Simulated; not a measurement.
Here is the system:

Host crystal: alpha quartz, with a band gap (PBE, scalar-relativistic without spin-orbit coupling).

End structure of H2 on the (10-10) surface of alpha quartz (every outer O closed by H; a constructed slab, bottom: O), one in a cell of 28 Å², started at the site 'over O at depth 0.9 Å':

```yaml
crystal:
  lattice:
    - [5.02113, 0.00000, 0.00000]
    - [0.00000, 5.50951, 0.00000]
    - [0.00000, 0.00000, 32.00000]
  atoms:
    - { symbol: O, position: [0.73222, 0.43440, 0.33274] }
    - { symbol: O, position: [0.18872, 0.17452, 0.33877] }
    - { symbol: Si, position: [0.97193, 0.33966, 0.36416] }
    - { symbol: O, position: [0.13205, 0.56374, 0.38614] }
    - { symbol: O, position: [0.79826, 0.18610, 0.39794] }
    - { symbol: O, position: [0.54053, 0.79351, 0.42127] }
    - { symbol: Si, position: [0.25024, 0.67155, 0.42963] }
    - { symbol: Si, position: [0.75806, 0.99574, 0.43616] }
    - { symbol: O, position: [0.04286, 0.87273, 0.44759] }
    - { symbol: O, position: [0.27748, 0.45484, 0.46392] }
    - { symbol: O, position: [0.65485, 0.12984, 0.47834] }
    - { symbol: Si, position: [0.47535, 0.34314, 0.49896] }
    - { symbol: O, position: [0.66999, 0.55490, 0.51673] }
    - { symbol: O, position: [0.29727, 0.23362, 0.53682] }
    - { symbol: O, position: [0.05735, 0.81118, 0.54812] }
    - { symbol: Si, position: [0.77534, 0.68236, 0.55938] }
    - { symbol: Si, position: [0.26602, 0.00383, 0.56838] }
    - { symbol: O, position: [0.55486, 0.87744, 0.57604] }
    - { symbol: O, position: [0.82142, 0.48134, 0.59570] }
    - { symbol: O, position: [0.14297, 0.10109, 0.61232] }
    - { symbol: Si, position: [0.98993, 0.33852, 0.63134] }
    - { symbol: O, position: [0.21138, 0.50706, 0.65498] }
    - { symbol: O, position: [0.74686, 0.26131, 0.66358] }
    - { symbol: H, position: [0.78354, 0.53833, 0.30976] }
    - { symbol: H, position: [0.36832, 0.24292, 0.33756] }
    - { symbol: H, position: [0.39147, 0.43888, 0.65588] }
    - { symbol: H, position: [0.79975, 0.18131, 0.68920] }
    - { symbol: H, position: [0.16345, 0.28038, 0.73139] }
    - { symbol: H, position: [0.13659, 0.17306, 0.74535] }
```

Slab: 29 atoms, 12.2 Å thick at the start with caps and adatoms under the adsorbate (thin: gaps and levels are the slab's own); k 4x4x1, smearing 0.01 eV, dipole-corrected; 13 atoms held, the rest relaxed; no symmetry held; no spin, no spin-orbit, no U. At the end no host atom lies within bonding distance. In D3-corrected PBE this state lies 0.05 eV over the lowest of the starts that converged ('top H').

A negative adsorption energy means that the adsorbate is more stable on the surface than in its reference.

Estimate the highest filled level below the top vacuum level that PBE with D3(BJ) dispersion returns for this input.

6.91 eV

Estimate the adsorption energy against H2(g) that PBE with D3(BJ) dispersion returns for this input.

-0.071 eV

Give the gap of the slab on its k-mesh at the level PBE with D3(BJ) dispersion.

5.57 eV

What change of the step from the bottom to the top vacuum level, against the clean slab does PBE with D3(BJ) dispersion give?

-0.20 eV
